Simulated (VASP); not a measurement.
GaP: stress against strain

GaP (zinc blende, F-43m, 20.045 Å³/atom and stress up to 0.18 GPa in the relaxed cell, cube axes along x, y and z) under an equal strain ε along x and y, with z held. PBEsol in VASP (plane waves, PAW), 480 eV, 10×10×10 Γ-centred mesh, Gaussian smearing 0.05 eV; ions are relaxed, or left where forces stay under 0.02 eV/Å, within the symmetry of each cell. Stress is positive for a compressed cell.

Here s stands for strain and y for stress xx.

| strain (%) | stress xx (GPa) |
|---|---|
| -3.00 | ? |
| -1.50 | 3.33 |
| -1.00 | 2.24 |
| -0.50 | 1.19 |
| 0.00 | 0.18 |
| 0.50 | -0.78 |
| 1.00 | -1.70 |
| 1.50 | -2.57 |

Taking a straight line for y over the 7 complete rows: Means: s 0, y 0.270. About the means, the sum of products is -13.775 and the sum of squares of s is 7.0000; the slope is their ratio. Least squares gives y = 0.270 - 1.9679·s. Residuals (row less fit): 0.108, 0.002, -0.064, -0.090, -0.066, -0.002, 0.112; standard error 0.090 (degrees of freedom: 5). The slope gives the elastic constants C11 + C12 = 197 ± 3 GPa (± standard error of the fit, which holds the terms cut off).

Problem. Predict the withheld y at s = -3.00 from the fit, and compare with the calculation.

Solution. y = 0.270 - 1.9679 × (-3.0) = 6.174 GPa. The calculation gives 6.92 GPa, 0.746 GPa above the prediction (7.9 % of the range of y in the table). The row lies outside the fitted rows, so this is an extrapolation. From the scatter of the fitted rows alone, a prediction at this place has a standard error of 0.141 GPa, so the miss is 5.3 times that.

A polynomial of degree 2 through the 12 other runs of the series gives 6.89 there, so most of the miss is curvature that the fit leaves out. Rows are the converged runs of the series near zero and its far end, less any whose ions stayed unrelaxed beside relaxed ones; series whose fitted rows scatter by over a few per cent of the range, as at a crossing or softening among them, aren't shown in this form. Most that stay on the fit to the last digits aren't either.
